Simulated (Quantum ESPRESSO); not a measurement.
**Quantum ESPRESSO run on BaMn2Bi2 (I4/mmm, 5 atoms in the cell): self-consistent single point**

Level of theory: PBEsol, SSSP 1.1.2 efficiency (PBE) pseudopotentials (plane waves; Quantum ESPRESSO 7.5).

Input:

```fortran
&CONTROL
 calculation = 'scf'
 prefix = 'pwscf'
 outdir = './tmp/'
 pseudo_dir = './'
 tprnfor = .true.
 tstress = .true.
/
&SYSTEM
 ibrav = 7
 celldm(1) = 8.4897268957
 celldm(3) = 3.240096425877
 nat = 5
 ntyp = 3
 ecutwfc = 50
 ecutrho = 400
 occupations = 'smearing'
 smearing = 'gauss'
 degauss = 0.019992
 nspin = 2
 starting_magnetization(2) = 0.267
 input_dft = 'pbesol'
/
&ELECTRONS
 conv_thr = 1.0d-10
 mixing_beta = 0.3
/
ATOMIC_SPECIES
Ba   137.3270  Ba.pbe-spn-kjpaw_psl.1.0.0.UPF
Mn    54.9380  mn_pbe_v1.5.uspp.F.UPF
Bi   208.9804  Bi_pbe_v1.uspp.F.UPF
ATOMIC_POSITIONS {crystal}
Ba    0.0000000000    0.0000000000    0.0000000000
Mn   -0.5000000000    0.7500000000    0.2500000000
Mn   -0.5000000000    0.2500000000    0.7500000000
Bi    0.0000000000    0.3667900000    0.3667900000
Bi    0.0000000000    0.6332100000    0.6332100000
K_POINTS {automatic}
7 7 7  0 0 0
```

Output (repeated stretches shortened):

```
     file Ba.pbe-spn-kjpaw_psl.1.0.0.UPF: wavefunction(s)  5S 6S renormalized
     G-vector sticks info
     --------------------
     sticks:   dense  smooth     PW     G-vecs:    dense   smooth      PW
     Sum        3889    1943    581               133807    47341    7657

     bravais-lattice index     =            7
     lattice parameter (alat)  =       8.4897  a.u.
     unit-cell volume          =     991.3091 (a.u.)^3
     number of atoms/cell      =            5
     number of atomic types    =            3
     number of electrons       =        70.00
     number of Kohn-Sham states=           42
     kinetic-energy cutoff     =      50.0000  Ry
     charge density cutoff     =     400.0000  Ry
     scf convergence threshold =      1.0E-10
     mixing beta               =       0.3000
     number of iterations used =            8  plain     mixing
     Exchange-correlation= PBESOL
                           (   1   4  10   8   0   0   0)

     crystal axes: (cart. coord. in units of alat)
               a(1) = (   0.500000  -0.500000   1.620048 )
               a(2) = (   0.500000   0.500000   1.620048 )
               a(3) = (  -0.500000  -0.500000   1.620048 )

     reciprocal axes: (cart. coord. in units 2 pi/alat)
               b(1) = (  1.000000 -1.000000  0.000000 )
               b(2) = (  0.000000  1.000000  0.308633 )
               b(3) = ( -1.000000  0.000000  0.308633 )

     ./Ba.pbe-spn-kjpaw_psl.1.0.0.UPF
     Pseudo is Projector augmented-wave + core cor, Zval = 10.0
     Shape of augmentation charge: PSQ
     Using radial grid of 1251 points,  7 beta functions with:
     Q(r) pseudized with 0 coefficients

     ./mn_pbe_v1.5.uspp.F.UPF
     Pseudo is Ultrasoft + core correction, Zval = 15.0
     Using radial grid of  859 points,  6 beta functions with:
     Q(r) pseudized with  8 coefficients,  rinner =    0.950   0.950   0.950
   [... lines left out ...]
     Mn              0.267
     Bi              0.000

     16 Sym. Ops., with inversion, found

   Cartesian axes

     site n.     atom                  positions (alat units)
         1        Ba     tau(   1) = (   0.0000000   0.0000000   0.0000000  )
         2        Mn     tau(   2) = (   0.0000000   0.5000000   0.8100241  )
         3        Mn     tau(   3) = (  -0.5000000   0.0000000   0.8100241  )
         4        Bi     tau(   4) = (   0.0000000   0.0000000   1.1884350  )
         5        Bi     tau(   5) = (   0.0000000   0.0000000   2.0516615  )

     number of k points=    40  Gaussian smearing, width (Ry)=  0.0200
                       cart. coord. in units 2pi/alat
        k(    1) = (   0.0000000   0.0000000   0.0000000), wk =   0.0029155
        k(    2) = (  -0.1428571   0.0000000   0.0440904), wk =   0.0233236
        k(    3) = (  -0.2857143   0.0000000   0.0881808), wk =   0.0233236
   [... 37 lines left out ...]

     Dense  grid:   133807 G-vectors     FFT dimensions: (  96,  96,  96)

     Smooth grid:    47341 G-vectors     FFT dimensions: (  72,  72,  72)

     Initial potential from superposition of free atoms

     starting charge      66.9827, renormalised to      70.0000

     negative rho (up, down):  4.336E-02 4.344E-02
     Self-consistent Calculation

     iteration #  1     ecut=    50.00 Ry     beta= 0.30
     Davidson diagonalization with overlap
     ethr =  1.00E-02,  avg # of iterations =  6.8

     negative rho (up, down):  4.331E-02 4.341E-02

     total energy              =   -1214.34878020 Ry
     estimated scf accuracy    <      19.18496934 Ry

     total magnetization       =     3.83 Bohr mag/cell
     absolute magnetization    =     4.29 Bohr mag/cell

     iteration #  2     ecut=    50.00 Ry     beta= 0.30
     Davidson diagonalization with overlap
     ethr =  1.00E-02,  avg # of iterations =  5.3

     negative rho (up, down):  4.255E-02 4.261E-02

     total energy              =   -1218.60372000 Ry
     estimated scf accuracy    <      50.84052174 Ry

     total magnetization       =     0.74 Bohr mag/cell
     absolute magnetization    =     0.93 Bohr mag/cell

     iteration #  3     ecut=    50.00 Ry     beta= 0.30
     Davidson diagonalization with overlap
     ethr =  1.00E-02,  avg # of iterations =  2.5

   [... lines left out ...]

   [... 15 blocks of this kind left out ...]

     iteration # 19     ecut=    50.00 Ry     beta= 0.30
     Davidson diagonalization with overlap
     ethr =  6.50E-13,  avg # of iterations =  4.1

     negative rho (up, down):  4.439E-02 4.538E-02

     total energy              =   -1221.33155456 Ry
     estimated scf accuracy    <          3.7E-10 Ry

     total magnetization       =     8.27 Bohr mag/cell
     absolute magnetization    =     8.64 Bohr mag/cell

     iteration # 20     ecut=    50.00 Ry     beta= 0.30
     Davidson diagonalization with overlap
     ethr =  5.31E-13,  avg # of iterations =  3.4

     negative rho (up, down):  4.439E-02 4.538E-02

     Magnetic moment per site  (integrated on atomic sphere of radius R)
     atom   1 (R=0.342)  charge=  8.2254  magn=  0.0489
     atom   2 (R=0.259)  charge= 13.6185  magn=  3.8966
     atom   3 (R=0.259)  charge= 13.6185  magn=  3.8966
     atom   4 (R=0.259)  charge= 12.2868  magn= -0.0453
     atom   5 (R=0.259)  charge= 12.2868  magn= -0.0453
     End of self-consistent calculation

 ------ SPIN UP ------------

          k = 0.0000 0.0000 0.0000 (  5927 PWs)   bands (ev):

   -71.0339 -71.0303 -39.9127 -39.9080 -39.7639 -39.7639 -39.7392 -39.7392
   -18.1873 -12.0279 -12.0279 -12.0229 -12.0229 -12.0188 -12.0151 -12.0063
   -11.9839 -11.9810 -11.9798  -3.4518  -3.3039  -3.3039  -1.3025  -0.2149
     5.2460   6.6933   6.7721   6.7721   7.0023   7.5955   7.5955   7.6635
     7.7029   8.1812   8.6079   8.9224   8.9224  10.5199  11.1558  11.2526
    11.2526  11.6463

          k =-0.1429 0.0000 0.0441 (  5939 PWs)   bands (ev):

   -71.0337 -71.0305 -39.9125 -39.9082 -39.7627 -39.7627 -39.7405 -39.7404
   -18.1847 -12.0288 -12.0283 -12.0233 -12.0225 -12.0169 -12.0136 -12.0055
   -11.9844 -11.9806 -11.9801  -3.4321  -3.3892  -3.2975  -1.1673  -0.2462
     5.4217   6.6276   6.7508   6.7799   7.0684   7.4174   7.5405   7.6851
     7.7517   8.1288   8.3322   8.4395   9.3027   9.7861  10.9384  11.0122
    11.4401  12.5197

   [... 38 blocks of this kind left out ...]

 ------ SPIN DOWN ----------

          k = 0.0000 0.0000 0.0000 (  5927 PWs)   bands (ev):

   -66.7728 -66.7686 -35.6885 -35.6823 -35.6288 -35.6288 -35.5984 -35.5984
   -18.1687 -12.0372 -12.0372 -12.0320 -12.0320 -12.0243 -12.0206 -12.0195
   -11.9978 -11.9945 -11.9940  -3.4496  -3.2629  -3.2629  -1.2181  -0.2012
     5.8179   8.6587   8.6804   8.6804   8.7240   8.7240  10.0628  10.7013
    10.7925  11.0316  11.4794  11.5039  11.5039  11.9338  12.2364  12.3694
    12.8098  12.8098

          k =-0.1429 0.0000 0.0441 (  5939 PWs)   bands (ev):

   -66.7726 -66.7688 -35.6881 -35.6826 -35.6274 -35.6273 -35.6000 -35.5999
   -18.1661 -12.0381 -12.0375 -12.0324 -12.0316 -12.0225 -12.0199 -12.0182
   -11.9983 -11.9948 -11.9936  -3.4298  -3.3458  -3.2566  -1.0888  -0.2320
     6.0041   8.0488   8.2158   8.6634   8.7798   8.8113  10.1241  10.7314
    10.8912  11.1332  11.3375  11.4538  11.7693  11.8618  12.2914  12.4357
    12.4444  13.0503

   [... 38 blocks of this kind left out ...]

     the Fermi energy is    10.2457 ev

!    total energy              =   -1221.33155457 Ry
   [... lines left out ...]
     one-electron contribution =    -487.95675388 Ry
     hartree contribution      =     275.73082844 Ry
     xc contribution           =    -201.14119973 Ry
     ewald contribution        =    -439.18287824 Ry
     one-center paw contrib.   =    -368.76933011 Ry

     total magnetization       =     8.27 Bohr mag/cell
     absolute magnetization    =     8.64 Bohr mag/cell

     convergence has been achieved in  20 iterations

     negative rho (up, down):  4.439E-02 4.538E-02

     Forces acting on atoms (cartesian axes, Ry/au):

     atom    1 type  1   force =     0.00000000    0.00000000    0.00000000
     atom    2 type  2   force =    -0.00000000    0.00000000    0.00000000
     atom    3 type  2   force =    -0.00000000    0.00000000    0.00000000
     atom    4 type  3   force =     0.00000000   -0.00000000    0.00073765
     atom    5 type  3   force =     0.00000000    0.00000000   -0.00073765

     Total force =     0.001043     Total SCF correction =     0.000010

     negative rho (up, down):  4.439E-02 4.538E-02
          total   stress  (Ry/bohr**3)                   (kbar)     P=      -21.16
  -0.00011210   0.00000000   0.00000000          -16.49        0.00        0.00
   0.00000000  -0.00011210  -0.00000000            0.00      -16.49       -0.00
   0.00000000  -0.00000000  -0.00020741            0.00       -0.00      -30.51

   JOB DONE.
```

The run converged in 20 iterations.

The starting cell comes from a database of computed structures (which also holds hypothetical and non-ambient phases and stackings), without a prior relaxation at this level. The magnetic order is ferromagnetic, as set by the equal starting moments on both Mn atoms. Real BaMn2Bi2 is an antiferromagnet with opposite moments on neighbouring Mn atoms, an order that was not run here, so the energy, bands and stress are not those of its ground state.

Cost on one core of a shared machine: roughly 30 min.
